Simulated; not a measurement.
We look at the formation energy of SrSi (Cmcm) from the elements. Reaction: Si (diamond) + Sr (fcc) → SrSi (Cmcm). The sign is products less reactants. The value is per atom of the solid.

SrSi (Cmcm), 4 atoms in the cell; this is a cell whose start was taken from, or built on, an entry of a structure database, and that this text hasn't matched to a measured one, k-point mesh 8×8×8 on the run's own vectors.
```yaml
crystal:
  lattice:
    - [0.00000, 0.00000, 4.04982]
    - [-4.82077, 0.00000, 0.00000]
    - [2.41039, -5.68364, 0.00000]
  atoms:
    - { symbol: Sr, position: [0.75000, 0.36093, 0.72185] }
    - { symbol: Sr, position: [0.25000, 0.63907, 0.27815] }
    - { symbol: Si, position: [0.75000, 0.06404, 0.12808] }
    - { symbol: Si, position: [0.25000, 0.93596, 0.87192] }
```

Si (diamond, Fd-3m), 2 atoms in the cell, k-point mesh 10×10×10 on the run's own vectors. Conventional cell: a = b = c = 5.470 Å, α = β = γ = 90.00°.

Sr (fcc, Fm-3m), 1 atom in the cell, k-point mesh 18×18×18 on the run's own vectors. Conventional cell: a = b = c = 6.039 Å, α = β = γ = 90.00°.

All numbers come from an electronic-structure code, plane waves with PAW, the program's default PAW set, cutoff 500 eV. The structures are at rest with PBE; other levels are single points on them. Neutral cells; Fermi-Dirac smearing of at most 0.10 eV in the solids, energies taken to zero width. The lattices are those relaxed with PBE, so at other levels the solids can be strained. A dispersion term (D3(BJ), or D4 for r2SCAN) was computed beside these levels and is taken off wherever the name lacks it. No zero-point or thermal terms.

What value does r2SCAN give?

-0.55 eV/atom, for Si (diamond) + Sr (fcc) → SrSi (Cmcm).
